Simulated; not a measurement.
Take Al in the fcc (Cu type) structure (space group Fm-3m, No. 225; relaxed with 0.1 eV smearing) as the base.

```yaml
crystal:
  lattice:
    - [0.00000, 1.99683, 1.99683]
    - [1.99683, 0.00000, 1.99683]
    - [1.99683, 1.99683, 0.00000]
  atoms:
    - { symbol: Al, position: [0.00000, 0.00000, 0.00000] }
```

Cartesian axes are those of the cell as printed.

Calculations: unnamed code, r2SCAN, PAW, cutoff 500 eV, scalar-relativistic without spin-orbit coupling.

For the base:

```
Quantity                           Result
-----------------------------  ----------
Shortest interatomic distance  5.336 bohr
```

Perturbation: compressive biaxial strain of 0.27 % in the plane normal to [001], as in epitaxy on a mismatched substrate; the out-of-plane cell vector and the atoms relax.

**Question.** What happens to the energy relative to the base?

**Answer.** The energy is nearly the same.

**Question.** What does the calculation give for the in-plane stress after the change?

**Answer.** The mean in-plane stress (compression positive) comes out as +0.3 GPa.

No phonon test of stability was made.
